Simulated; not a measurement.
Take ZrSnO₃ in the cubic perovskite structure (space group Pm-3m, No. 221; a = 4.129 Å; Sn on the A site, Zr on the octahedral B site; a hypothetical phase, not in the database extracts checked) as the base. Axes: x, y, z lie along the cube axes.

One thing is altered: tensor shear ε_xy = −0.96 % (engineering shear γ = -0.0192), atoms relaxed at fixed cell.

Levels (PAW): PBEsol (420 eV, scalar-relativistic without spin-orbit coupling); r2SCAN (500 eV, no spin-orbit coupling).

The geometry is relaxed with PBEsol.

PBEsol band gap: 1.67 eV
PBEsol pressure: 0.02 GPa
PBEsol gap character: indirect, from S (valence maximum) to Z (conduction minimum), though nearly degenerate with the direct gap at Z (1.674 eV against 1.677 eV)

With r2SCAN at the same geometry, the band gap rises by 0.42 eV (1.67 eV → 2.09 eV); the pressure grows by 2.43 GPa to 2.45 GPa; the gap is still indirect from S to Z, and still nearly degenerate with the direct gap at Z.

Single points use the geometry relaxed with PBEsol. Their cutoffs differ, which shifts pressures a little. The cells carry an imposed strain or load. Stability against distortions was not tested. Many cubic perovskites are stable only at high temperature; tilts and polar distortions were not tested. k-point labels follow each cell's own Brillouin zone.
